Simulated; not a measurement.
# Amorphous Sn₁₈Se₃₆

It comes from a melt-quench run on a machine-learned potential (CHGNet), relaxed afterwards by DFT. The hot cell started wider than the set density and was brought back towards it in steps. It is the lowest in DFT energy of 4 quenches. It is a model cell: composition and starting density were chosen by hand, and all elements were melted together. No dispersion term was used.

Computed with PBE, scalar-relativistic without spin-orbit coupling, PAW (unnamed code default set, large-core Se) (plane waves to 420 eV). Geometry, pressure, stress and energy are those of the PBE run. Its sampling: a 2×2×2 Γ-centred mesh; Fermi-Dirac width 0.05 eV; no spin polarisation.

- Number of atoms in the cell: 54
- Density (held, not predicted): 5.01 g/cm³
- Volume per atom: 30.55 Å^3
- Pressure on a 2×2×2 Γ-centred mesh: 9.3 kbar
- Largest force and stress component on that mesh (the relaxation ran on one k-point at (1/4, 1/4, 1/4)): 0.15 eV/Å and 1.0 GPa
- Energy relative to SnSe2 (P-3m1) (lowest mix at this level among the phases computed, not always the ambient ones): 0.147 eV/atom
- Gap on a 2×2×2 Γ-centred mesh (PBE): 0.36 eV
- Gap at the zone centre (PBE): 0.43 eV

Cut-offs for bonds: Sn-Sn 3.34 Å, Sn-Se 3.08 Å, Se-Se 2.76 Å.

- Mean coordination of Sn = 3.83 (1 with 2, 5 with 3, 8 with 4, 4 with 5)
- Mean coordination of Se = 2.36 (24 with 2, 11 with 3, 1 with 4)
- Mean Sn-Se bond = 2.726 Å (spread 0.137 Å, 69 counted)
- Mean Se-Se bond = 2.425 Å (spread 0.046 Å, 8 counted)

Its density started from a set value of 5.01 g/cm³. The simulated quench (nominally 17 K/ps over its main leg) is rapid and tends to freeze in more defects than a deposited or slowly cooled glass has. Values belong to this one cell and scatter from quench to quench. The volume was held where the preparation left it, at a PBE pressure of 0.9 GPa. Stress components on the final sampling reach 1.0 GPa. On a 2×2×2 Γ-centred mesh force components of up to 0.15 eV/Å stay, since the relaxation ran on one k-point at (1/4, 1/4, 1/4).
